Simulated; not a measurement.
Response to strain in LiF

Start from LiF in the rock salt structure (space group Fm-3m, No. 225; a = 4.0679 Å). Axes: x, y, z lie along the cube axes.

Strains are applied to the cell and any free atomic positions relax; under biaxial strain the out-of-plane vector relaxes too; under stress the whole cell relaxes.

Levels (PAW): PBE (420 eV, scalar-relativistic without spin-orbit coupling); r2SCAN (500 eV, no spin-orbit coupling).

The base cell above is that of PBE; each level relaxes its own structures.

Notes on the quantities. energy relative to the base: free energy F.

```json
[
 {"case": "biaxial strain +0.40 %, plane normal [001], relaxed out of plane", "energy relative to the base, PBE": "+0.1 meV/atom", "energy relative to the base, r2SCAN": "(withheld)"},
 {"case": "biaxial strain +1.23 %, plane normal [001], relaxed out of plane", "energy relative to the base, PBE": "+0.9 meV/atom", "energy relative to the base, r2SCAN": "(withheld)"},
 {"case": "biaxial strain +2.21 %, plane normal [001], relaxed out of plane", "energy relative to the base, PBE": "+2.7 meV/atom", "energy relative to the base, r2SCAN": "+3.4 meV/atom"},
 {"case": "biaxial strain −2.81 %, plane normal [110], relaxed out of plane", "energy relative to the base, PBE": "+6.8 meV/atom", "energy relative to the base, r2SCAN": "+7.4 meV/atom"},
 {"case": "biaxial strain +0.58 %, plane normal [110], relaxed out of plane", "energy relative to the base, PBE": "+0.3 meV/atom", "energy relative to the base, r2SCAN": "+0.3 meV/atom"},
 {"case": "isotropic strain +1.34 %", "energy relative to the base, PBE": "+2.7 meV/atom", "energy relative to the base, r2SCAN": "+3.0 meV/atom"},
 {"case": "uniaxial strain ε_xx = +2.14 %", "energy relative to the base, PBE": "+1.2 meV/atom", "energy relative to the base, r2SCAN": "(withheld)"},
 {"case": "uniaxial stress, 2 GPa compression along x", "energy relative to the base, PBE": "+1.1 meV/atom", "energy relative to the base, r2SCAN": "+0.8 meV/atom"},
 {"case": "uniaxial stress, 0.5 GPa compression along x", "energy relative to the base, PBE": "+0.1 meV/atom", "energy relative to the base, r2SCAN": "(withheld)"},
 {"case": "uniaxial stress, 3 GPa tension along x", "energy relative to the base, PBE": "+4.3 meV/atom", "energy relative to the base, r2SCAN": "(withheld)"},
 {"case": "tensor shear ε_yz = −0.95 %", "energy relative to the base, PBE": "+0.6 meV/atom", "energy relative to the base, r2SCAN": "+0.6 meV/atom"}
]
```

**Question.** What belongs in the blanks?

**Answer.** 
- biaxial strain +0.40 %, plane normal [001], relaxed out of plane, energy relative to the base, r2SCAN: +0.1 meV/atom
- biaxial strain +1.23 %, plane normal [001], relaxed out of plane, energy relative to the base, r2SCAN: +1.1 meV/atom
- uniaxial strain ε_xx = +2.14 %, energy relative to the base, r2SCAN: +1.4 meV/atom
- uniaxial stress, 0.5 GPa compression along x, energy relative to the base, r2SCAN: +0.1 meV/atom
- uniaxial stress, 3 GPa tension along x, energy relative to the base, r2SCAN: +2.4 meV/atom

The two levels differ by at most about 1.9 meV/atom. They disagree on the order of uniaxial stress, 3 GPa tension along x and biaxial strain +2.21 %, plane normal [001], relaxed out of plane, and of other pairs, such as uniaxial stress, 2 GPa compression along x and biaxial strain +1.23 %, plane normal [001], relaxed out of plane.

A biaxial case was relaxed in a doubled cell and then solved in the primitive one. Beyond what the load breaks, stability against distortions was not tested.
